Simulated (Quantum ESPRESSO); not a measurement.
Output of a Quantum ESPRESSO run (abridged):

```
     Message from routine setup:
     using ibrav=0 with symmetry is DISCOURAGED, use correct ibrav instead
     G-vector sticks info
     --------------------
     sticks:   dense  smooth     PW     G-vecs:    dense   smooth      PW
     Sum        1417    1417    379               179915   179915   26183

     bravais-lattice index     =            0
     lattice parameter (alat)  =       7.7560  a.u.
     unit-cell volume          =    1699.5058 (a.u.)^3
     number of atoms/cell      =            3
     number of atomic types    =            2
     number of electrons       =        50.00
     number of Kohn-Sham states=           30
     kinetic-energy cutoff     =      85.0000  Ry
     charge density cutoff     =     340.0000  Ry
     scf convergence threshold =      1.0E-10
     mixing beta               =       0.3000
     number of iterations used =            8  plain     mixing
     Exchange-correlation= PBE
                           (   1   4   3   4   0   0   0)

     crystal axes: (cart. coord. in units of alat)
               a(1) = (   1.000000   0.000000   0.000000 )
               a(2) = (  -0.500000   0.866025   0.000000 )
               a(3) = (   0.000000   0.000000   4.206172 )

     reciprocal axes: (cart. coord. in units 2 pi/alat)
               b(1) = (  1.000000  0.577350 -0.000000 )
               b(2) = (  0.000000  1.154701  0.000000 )
               b(3) = (  0.000000 -0.000000  0.237746 )

     ./Pt.upf
     Pseudo is Norm-conserving + core correction, Zval = 18.0
     Using radial grid of 1374 points,  8 beta functions with:

     ./Te.upf
     Pseudo is Norm-conserving + core correction, Zval = 16.0
     Using radial grid of 1294 points,  9 beta functions with:

     atomic species   valence    mass     pseudopotential
     Pt               18.00   195.08400     Pt( 1.00)
     Te               16.00   127.60000     Te( 1.00)

     12 Sym. Ops., with inversion, found

   Cartesian axes

     site n.     atom                  positions (alat units)
         1        Pt     tau(   1) = (   0.0000000   0.0000000   2.1030858  )
         2        Te     tau(   2) = (  -0.0000000   0.5773503   2.5006321  )
         3        Te     tau(   3) = (   0.5000000   0.2886751   1.7055395  )

     number of k points=     5  Marzari-Vanderbilt smearing, width (Ry)=  0.0073
                       cart. coord. in units 2pi/alat
        k(    1) = (   0.0000000   0.0000000   0.0000000), wk =   0.0800000
        k(    2) = (   0.0000000   0.2309401   0.0000000), wk =   0.4800000
        k(    3) = (   0.0000000   0.4618802   0.0000000), wk =   0.4800000
        k(    4) = (   0.2000000   0.3464102   0.0000000), wk =   0.4800000
        k(    5) = (   0.2000000   0.5773503   0.0000000), wk =   0.4800000

     Dense  grid:   179915 G-vectors     FFT dimensions: (  45,  45, 192)

     Initial potential from superposition of free atoms

     starting charge      49.9994, renormalised to      50.0000

     negative rho (up, down):  3.584E-05 0.000E+00

     Self-consistent Calculation

     iteration #  1     ecut=    85.00 Ry     beta= 0.30
     Davidson diagonalization with overlap
     ethr =  1.00E-02,  avg # of iterations =  6.8

     Threshold (ethr) on eigenvalues was too large:
     Diagonalizing with lowered threshold

     Davidson diagonalization with overlap
     ethr =  3.60E-04,  avg # of iterations =  4.0

     negative rho (up, down):  2.216E-05 0.000E+00

     total energy              =    -680.31552036 Ry
     estimated scf accuracy    <       0.18511532 Ry

     iteration #  2     ecut=    85.00 Ry     beta= 0.30
     Davidson diagonalization with overlap
     ethr =  3.70E-04,  avg # of iterations =  2.0

     negative rho (up, down):  1.688E-05 0.000E+00

     total energy              =    -680.33957740 Ry
     estimated scf accuracy    <       0.10300903 Ry

     iteration #  3     ecut=    85.00 Ry     beta= 0.30
     Davidson diagonalization with overlap
     ethr =  2.06E-04,  avg # of iterations =  2.2

     negative rho (up, down):  5.535E-06 0.000E+00

     WARNING: integrated charge=    50.00324182, expected=    50.00000000

     total energy              =    -680.35046544 Ry
     estimated scf accuracy    <       0.01214114 Ry

   [... 9 blocks of this kind left out ...]

     iteration # 13     ecut=    85.00 Ry     beta= 0.30
     Davidson diagonalization with overlap
     ethr =  2.47E-11,  avg # of iterations =  3.2

     total energy              =    -680.35140743 Ry
     estimated scf accuracy    <          2.1E-09 Ry

     iteration # 14     ecut=    85.00 Ry     beta= 0.30
     Davidson diagonalization with overlap
     ethr =  4.15E-12,  avg # of iterations =  2.6

     End of self-consistent calculation

          k = 0.0000 0.0000 0.0000 ( 22499 PWs)   bands (ev):

   -97.8886 -52.0400 -51.9634 -51.9634 -36.1986 -36.1986 -36.1980 -36.1980
   -36.1831 -36.1831 -36.1820 -36.1814 -36.1811 -36.1811 -11.1571 -10.1597
    -3.8668  -3.2535  -3.2535  -2.0240  -2.0240  -1.4251  -0.3818   0.7024
     0.7024   2.3209   2.3209   3.8820   5.0678   5.1800

          k = 0.0000 0.2309 0.0000 ( 22542 PWs)   bands (ev):

   -97.8886 -52.0400 -51.9641 -51.9636 -36.1984 -36.1981 -36.1976 -36.1971
   -36.1830 -36.1830 -36.1821 -36.1813 -36.1812 -36.1809 -10.8430 -10.0625
    -3.5686  -3.3856  -3.1663  -2.5098  -2.0839  -1.7705  -0.1809  -0.1287
     0.3969   1.0763   2.0456   4.6068   5.0432   5.4767

   [... 3 blocks of this kind left out ...]

     the Fermi energy is     0.7944 ev

!    total energy              =    -680.35140743 Ry
     estimated scf accuracy    <          5.9E-11 Ry
     smearing contrib. (-TS)   =       0.00009517 Ry
     internal energy E=F+TS    =    -680.35150260 Ry

     The total energy is F=E-TS. E is the sum of the following terms:
     one-electron contribution =   -1998.75381350 Ry
     hartree contribution      =     998.19967511 Ry
     xc contribution           =    -145.48545122 Ry
     ewald contribution        =     465.68808702 Ry

     convergence has been achieved in  14 iterations

     Forces acting on atoms (cartesian axes, Ry/au):

     atom    1 type  1   force =     0.00000000    0.00000000    0.00000000
     atom    2 type  2   force =     0.00000000    0.00000000   -0.08338257
     atom    3 type  2   force =    -0.00000000   -0.00000000    0.08338257

     Total force =     0.117921     Total SCF correction =     0.000081

          total   stress  (Ry/bohr**3)                   (kbar)     P=      -36.17
  -0.00021748  -0.00000000   0.00000000          -31.99       -0.00        0.00
  -0.00000000  -0.00021748   0.00000000           -0.00      -31.99        0.00
   0.00000000   0.00000000  -0.00030277            0.00        0.00      -44.54

   JOB DONE.
```

Question: What input produced this log?

Answer: Other spellings and defaults could give the same log, and not every line can be read from it. The input that was run (DFT, PBE, plane waves, PseudoDojo standard norm-conserving (PBE) pseudopotentials):

```fortran
&control
   calculation = 'scf',
   outdir = './tmp/',
   pseudo_dir = './',
   tprnfor = .true.,
   tstress = .true.,
/
&system
   ibrav = 0,
   nat = 3,
   ntyp = 2,
   ecutwfc = 85,
   occupations = 'smearing',
   smearing = 'marzari-vanderbilt',
   degauss = 0.0073499,
/
&electrons
   conv_thr = 1e-10,
   mixing_beta = 0.3,
/
ATOMIC_SPECIES
Pt   195.0840  Pt.upf
Te   127.6000  Te.upf
ATOMIC_POSITIONS crystal
Pt    0.000000000    0.000000000    0.500000000
Te    0.333333333    0.666666667    0.594515000
Te    0.666666667    0.333333333    0.405485000
K_POINTS automatic
5 5 1  0 0 0
CELL_PARAMETERS angstrom
   4.104272106     0.000000000     0.000000000
  -2.052136053     3.554403908     0.000000000
   0.000000000     0.000000000    17.263273000
```

The starting cell was generated: these elements placed on a structure prototype, without a prior relaxation; it need not be a known phase or ordering of this composition. Its lattice was rescaled in the plane by a random factor within 2.5 % of one. Forces in this geometry exceed 1 eV/Å.
